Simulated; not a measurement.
This concerns the formation energy of Li3AlOF4 (P1) from the elements. Reaction: Al (fcc) + 3 Li (bcc) + 1/2 O2 (gas) + 2 F2 (gas) → Li3AlOF4 (P1). The sign is products less reactants. The value is per atom of the solid.

Li3AlOF4 (P1), 9 atoms in the cell; this is a structure built by hand that this text hasn't matched to a measured one, k-point mesh 6×6×6 on the run's own vectors.
```xyz
9
Lattice="4.9305 0.7677 0.7537 0.7814 5.0070 0.7633 0.7666 0.7635 4.9595" Properties=species:S:1:pos:R:3 pbc="T T T"
O     -0.6651    -0.6988     0.1123
Li     1.4125     5.4430     1.6177
Li     3.3553     1.6704     0.4587
Li     5.6499     3.9429     0.2595
Al     4.1725     4.1063     2.7063
F      4.8307     3.9259     4.3018
F      4.0073     2.4681     2.1847
F      2.5311     4.6379     2.9827
F      2.3902     2.4638     5.0187
```

Al (fcc, Fm-3m), 1 atom in the cell, k-point mesh 26×26×26 on the run's own vectors. Conventional cell: a = b = c = 3.9834 Å, α = β = γ = 90.00°.

Li (bcc, Im-3m), 1 atom in the cell, k-point mesh 24×24×24 on the run's own vectors. Conventional cell: a = b = c = 3.322 Å, α = β = γ = 90.00°.

An isolated O2 molecule (triplet) in a box of 11 × 11 × 13 Å.

An isolated F2 molecule (singlet) in a box of 11 × 11 × 13 Å.

Plane-wave PAW calculations with the program, its default PAW set, cutoff 420 eV, 500 eV for r2SCAN. The structures are at rest with PBE+D3(BJ); other levels are single points on them. HSE06 runs on coarser k-point meshes, mended by the PBE difference between the two meshes. Some cells are metallic or hold partly filled levels, where a hybrid on a coarse mesh is less sure. Neutral cells; Fermi-Dirac smearing of at most 0.10 eV in the solids, energies taken to zero width. The lattices are those relaxed with PBE+D3(BJ), so at other levels the solids can be strained, which adds to the spread. A dispersion term (D3(BJ), or D4 for r2SCAN) was computed beside these levels and is taken off wherever the name lacks it. Static lattices, no vibrational contributions. The structures are the rest points that the relaxations reached, not proven lowest.

Question: Give the value at the level PBE+D3(BJ).

Answer: -2.94 eV/atom, for Al (fcc) + 3 Li (bcc) + 1/2 O2 (gas) + 2 F2 (gas) → Li3AlOF4 (P1).

Question: What do the other levels give, and how wide is the spread?

Answer: 
```csv
Functional,value (eV/atom),less PBE+D3(BJ)
PBE,-2.93,0.01
r2SCAN,-3.13,-0.19
HSE06,-3.06,-0.12
```

The levels span 0.20 eV/atom, from r2SCAN (-3.13) to PBE (-2.93).
